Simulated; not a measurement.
TaC, response to strain and stress

The reference is TaC in the rock salt structure (space group Fm-3m, No. 225; a = 4.476 Å; relaxed with 0.1 eV smearing). Axes: x, y, z lie along the cube axes.

Atoms relax in every strained cell; under biaxial strain the out-of-plane vector relaxes, under stress the whole cell.

Computed with Kohn–Sham DFT with the PBE functional, run with PAW and 420 eV plane waves, no spin-orbit coupling.

Candidates:
(a) isotropic strain +5.07 %
(b) biaxial strain −0.66 %, plane normal [001]
(c) biaxial strain +4.61 %, plane normal [111]

Notes on the quantities. energy relative to the base: free energy F.

**Question.** Order them by energy relative to the base, lowest first.

**Answer.** (b) biaxial strain −0.66 %, plane normal [001] (+2.5 meV/atom), (c) biaxial strain +4.61 %, plane normal [111] (+84 meV/atom), (a) isotropic strain +5.07 % (+0.223 eV/atom)

No symmetry-breaking start was tried, so stability is untested. So far from ambient conditions the real material may have changed phase.
